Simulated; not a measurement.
Start from MgSe in the rock salt structure (space group Fm-3m, No. 225; a = 5.4722 Å). Axes: x, y, z lie along the cube axes.

Structures relaxed with r2SCAN/PAW, no spin-orbit coupling.

Base:

Simulated powder pattern, Co Kα, λ = 1.79026 Å (kinematic, ideal powder, no thermal factors, no anomalous dispersion; the 14 strongest lines at most, above 2 %, up to 2θ = 90°):

```
2θ (°)  I/Imax (%)    hkl
------  ----------  -----
32.92           52  (111)
38.19          100  (200)
55.12           69  (220)
65.71           22  (311)
69.03           24  (222)
81.74           11  (400)
```

After one change:

Simulated powder pattern, Co Kα, λ = 1.79026 Å (kinematic, ideal powder, no thermal factors, no anomalous dispersion; the 14 strongest lines at most, above 2 %, up to 2θ = 90°):

```tsv
2θ (°)	I/Imax (%)
32.85	40
34.44	36
38.59	100
39.98	45
53.56	19
56.77	65
57.82	16
65.25	12
68.12	15
68.88	19
69.06	4.9
72.61	16
82.73	11
86.26	5.2
```

Problem. Which of these changes matches the shifts?
A. biaxial strain +2.99 %, plane normal [001], relaxed out of plane
B. uniaxial strain ε_zz = −1.50 %
C. biaxial strain −4.29 %, plane normal [110], relaxed out of plane
D. isotropic strain −1.46 %

Solution. C, biaxial strain −4.29 %, plane normal [110], relaxed out of plane. Its volume per atom is 19.27 Å³ against 20.48 Å³, and its space group is Immm (No. 71).

No phonon test of stability was made.
